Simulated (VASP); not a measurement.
**IrO2: energy against strain**

IrO2 (rutile, P4_2/mnm, 10.608 Å³/atom and stress up to 0.16 GPa in the relaxed cell, c along z) under a strain ε along c (axis z), the other axes held. PBEsol in VASP (plane waves, PAW), 600 eV, 10×10×14 Γ-centred mesh, Methfessel-Paxton smearing 0.10 eV; ions are relaxed, or left where forces stay under 0.02 eV/Å, within the symmetry of each cell.

Here s stands for strain and y for E less E0.

| strain (%) | E less E0 (meV/atom) |
|---|---|
| -3.00 | ? |
| -1.50 | 5.52 |
| -1.00 | 2.55 |
| -0.50 | 0.71 |
| 0.00 | 0.00 |
| 0.50 | 0.37 |
| 1.00 | 1.84 |
| 1.50 | 4.36 |

Q: Fit y against s with a parabola, and predict the withheld value at s = -3.00.

A: Least squares gives y = -0.005 - 0.3743·s + 2.1981·s². Residuals (row less fit): 0.018, -0.017, -0.022, 0.005, 0.013, 0.021, -0.019; standard error 0.023 (degrees of freedom: 4). Twice the quadratic coefficient over the volume, 2 × 2.1981 meV × 10⁴ × 0.1602 / 10.608 Å³, is the elastic constant C33 = about 660 GPa. At the withheld row, y = -0.005 - 0.3743 × (-3.0) + 2.1981 × (-3.0)² = 20.901 meV/atom. The calculation gives 21.40 meV/atom, 0.499 meV/atom above the prediction (2.3 % of the range of y in the table). The row lies outside the fitted rows, so this is an extrapolation. From the scatter of the fitted rows alone, a prediction at this place has a standard error of 0.088 meV/atom, so the miss is 5.7 times that.

A polynomial of degree 3 through the 12 other runs of the series gives 21.42 there, so most of the miss is curvature that the fit leaves out. In a metal these values are sensitive to mesh and smearing; energies are taken to zero smearing, stresses follow the free energy. The runs aren't spin-polarised. Spin-orbit coupling is left out, which can shift these values for the heavy elements here. Rows are the converged runs of the series near zero and its far end, less any whose ions stayed unrelaxed beside relaxed ones; series whose fitted rows scatter by over a few per cent of the range, as at a crossing or softening among them, aren't shown in this form. Most that stay on the fit to the last digits aren't either.
